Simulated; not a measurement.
## How far PBE and r2SCAN part for ZrO2, biaxial strain +0.50 %, plane normal [111], relaxed out of plane

The reference is ZrO2 in the fluorite structure (space group Fm-3m, No. 225; a = 5.116 Å). Axes: x, y, z lie along the cube axes.

(Cell as relaxed with PBE.)

Levels (PAW): PBE (420 eV, scalar-relativistic without spin-orbit coupling); r2SCAN (500 eV, no spin-orbit coupling).

Each level relaxes its own structure.

| base | PBE | r2SCAN |
|---|---|---|
| volume per atom | 11.16 Å³ | 10.98 Å³ |
| lattice parameter a | 5.116 Å | 5.089 Å |
| band gap | 3.32 eV | 3.89 eV |

Now apply this change: tensile biaxial strain of 0.50 % in the plane normal to [111], as in epitaxy on a mismatched substrate; the out-of-plane cell vector and the atoms relax.

| quantity | PBE | r2SCAN |
|---|---|---|
| valley order (the lowest conduction-band minima on the path, energy above the VBM, named in the base's zone) | Γ 3.31 eV; a point along [01-1], about 0.8 Å⁻¹ from Γ 3.71 eV; X along [001] 3.73 eV; L along [1-11] 3.88 eV | ___ |
| shift of the gap caused by the change | -0.01 eV | ___ |
| shortest interatomic distance | 2.206 Å | ___ |

### Question
Predict the r2SCAN column.

### Answer

- valley order (the lowest conduction-band minima on the path, energy above the VBM, named in the base's zone), r2SCAN: Γ 3.87 eV; a point along [01-1], about 0.8 Å⁻¹ from Γ 4.25 eV; X along [001] 4.27 eV; L along [1-11] 4.44 eV
- shift of the gap caused by the change, r2SCAN: -0.01 eV
- shortest interatomic distance, r2SCAN: 2.195 Å

Both order the valleys alike; PBE's shortest interatomic distance lies 0.011 Å above r2SCAN's (0.5 %); the two agree on the shift of the gap caused by the change. Neither level is exact; r2SCAN is the comparison here, not a measurement.

No phonon test of stability was made. This is not the structure that ZrO2 has at room temperature and ambient pressure.
